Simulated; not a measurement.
The parent structure is BaTe in the rock salt structure (space group Fm-3m, No. 225).

```xyz
2
Lattice="0.0000 3.5322 3.5322 3.5322 0.0000 3.5322 3.5322 3.5322 0.0000" Properties=species:S:1:pos:R:3 pbc="T T T"
Ba     0.0000     0.0000     0.0000
Te     3.5322     3.5322     3.5322
```

Cartesian axes are those of the cell as printed.

All numbers come from PBE, without spin-orbit coupling.

Before the change:

| Item | Value |
|---|---|
| Pressure | 0.00 GPa |
| Band gap | 1.66 eV |

Perturbation: biaxial strain −0.50 %, plane normal [001], relaxed out of plane (Cartesian); in-plane vectors clamped, the third vector and the atoms free.

Problem. How does this affect the pressure?

Solution. The pressure (mean of the normal stresses, compression positive) goes from zero to 0.25 GPa.

Problem. How does this affect the band gap?

Solution. The band gap decreases by 0.021 eV to 1.63 eV.

With Te present, leaving out spin-orbit coupling can change the band edges. Whether these cells are dynamically stable was not tested.
